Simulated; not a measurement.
A stack in vacuum: 3 layers of InS, started at antiparallel, no shift (facing atoms over hollows or bridges; InS a predicted or substrate-bound sheet, here free).

Levels used, each named beside its values: PBE+D3(BJ) (plane waves to 420 eV, PAW); PBE+D3(BJ) with spin-orbit coupling (plane waves to 420 eV, PAW). Geometries and values that name no level are of the first. Values not marked SOC have no spin–orbit coupling; PBE gaps are too small against experiment. Its k-point mesh 9×9×1, Fermi–Dirac width 0.01 eV. A dipole correction is on.

Predict its spacing and gap.


- gap between facing atomic planes: 2.94, 2.94 Å
- step of the vacuum level across the stack (top less bottom): 0.00 eV
- PBE gap over the mesh and listed points off it: 1.21 eV, indirect (lowest direct gap 1.22 eV)
- valence and conduction edges under the vacuum level of the lower face: 6.01 and 4.80 eV
- PBE+SOC gap at the same geometry: 1.21 eV
